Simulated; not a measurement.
**VIr3 (P6₃/mmc, No. 194, 8 atoms in the cell; start mp-865496)**

All values below come from PBEsol (plane waves, PAW).

Settings: plane-wave cutoff 520 eV, 12×12×14 k mesh (along the axes of the cell as run), Fermi–Dirac smearing 0.05 eV, no spin polarisation, scalar-relativistic PAW data made under PBE.

Cell (relaxed at this level):

```
Ir3V
1.0
    5.40131     0.00000     0.00000
   -2.70066     4.67767     0.00000
    0.00000     0.00000     4.30978
V Ir
2 6
Cartesian
  0.00000   3.11845   3.23233
  2.70066   1.55922   1.07744
  0.00000   1.56673   1.07744
  2.70066   3.11094   3.23233
  4.04448   0.78337   3.23233
 -1.34382   3.89431   1.07744
  1.34382   3.89431   1.07744
  1.35683   0.78337   3.23233
```

| Item | Value |
|---|---|
| bulk modulus B0 | 355 GPa |

Note: the run has no spin polarisation, so it can have missed a magnetic state; the bulk modulus is −V dP/dV from two relaxed cells at ±2 % in volume; the relaxation could not lower the start's symmetry, so the cell can be a saddle point above a distorted one.

Spin–orbit coupling is not included.

A start named mp-… is a Materials Project structure, which need not be a measured phase.
